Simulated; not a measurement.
# A computed series for ZrSe2: response to strain

The parent structure is ZrSe₂ in the CdI2 type structure (space group P-3m1, No. 164; layered, stacked along the Cartesian z axis; relaxed with 0.1 eV smearing).

```yaml
crystal:
  lattice:
    - [3.65982, 0.00000, 0.00000]
    - [-1.82991, 3.16950, 0.00000]
    - [0.00000, 0.00000, 5.84124]
  atoms:
    - { symbol: Zr, position: [0.00000, 0.00000, 0.00000] }
    - { symbol: Se, position: [0.33333, 0.66667, 0.27535] }
    - { symbol: Se, position: [0.66667, 0.33333, 0.72465] }
```

Cartesian axes are those of the cell as printed.

Strains are applied to the cell and any free atomic positions relax.

Method: PBEsol-D3(BJ), spin-orbit coupling left out.

Notes on the quantities. energy relative to the base: free energy F; pressure: mean of the normal stresses, compression positive.

```tsv
case	energy relative to the base	shortest interatomic distance	pressure
base	0 meV/atom	2.655 Å	0.0 GPa
uniaxial strain ε_xx = −2.50 %	?	?	?
uniaxial strain ε_xx = −2.00 %	+3.3 meV/atom	2.645 Å	1.1 GPa
uniaxial strain ε_xx = −1.50 %	+1.9 meV/atom	2.647 Å	0.8 GPa
uniaxial strain ε_xx = −1.00 %	+0.8 meV/atom	2.650 Å	0.5 GPa
uniaxial strain ε_xx = −0.50 %	+0.2 meV/atom	2.653 Å	0.3 GPa
uniaxial strain ε_xx = +0.50 %	+0.2 meV/atom	2.655 Å	-0.2 GPa
uniaxial strain ε_xx = +1.00 %	+0.8 meV/atom	2.655 Å	-0.5 GPa
uniaxial strain ε_xx = +2.00 %	+3.2 meV/atom	2.655 Å	-1.0 GPa
uniaxial strain ε_xx = +2.50 %	+4.9 meV/atom	2.655 Å	-1.2 GPa
```

Question: Complete the table.

Answer: 
- uniaxial strain ε_xx = −2.50 %, energy relative to the base: +5.2 meV/atom
- uniaxial strain ε_xx = −2.50 %, shortest interatomic distance: 2.642 Å
- uniaxial strain ε_xx = −2.50 %, pressure: 1.3 GPa

No phonon test of stability was made. The final runs are not spin-polarised.
